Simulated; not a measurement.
# O on the 1x1 (111) surface of fcc Pt, one in a 2x1 cell, started at the site 'bridge Pt-Pt (span 2.8 Å)'

The numbers are results of PBE (plane waves to 420 eV, PAW), not measurements.

Slab: 9 atoms, 6.9 Å thick at the start under the adsorbate (thin: gaps and levels are the slab's own); k 6x12x1, smearing 0.1 eV, dipole-corrected; 4 atoms held, the rest relaxed; symmetry of the start imposed; no spin, no spin-orbit, no U, no dispersion correction. At the end it is bonded to 3 Pt. In PBE it is, or lies within 0.03 eV of, the lowest of the starts that converged.

```json
{
 "adsorption energy against ½ O2(g)": "-0.82 eV",
 "work_function_of_the_top_face": "5.88 eV",
 "change_of_the_work_function": "0.20 eV",
 "change_of_the_step_from_the_bottom_to_the_top_vacuum_level_against_the_clean_slab": "0.21 eV",
 "energy_released_by_relaxation": "0.84 eV",
 "height of the binding atom over the mean of the host atoms within 0.3 Å of the top one": "1.164 Å",
 "nearest_host_atoms_of_the_binding_atom": "Pt at 2.02 Å, Pt at 2.02 Å, Pt at 3.84 Å",
 "largest_move_of_a_host_atom": "0.19 Å",
 "note": "the adsorbate left its starting site by 0.9 Å",
 "cost": "about 7 core-minutes (a rough figure)"
}
```

A negative adsorption energy means that the adsorbate is more stable on the surface than in its reference.
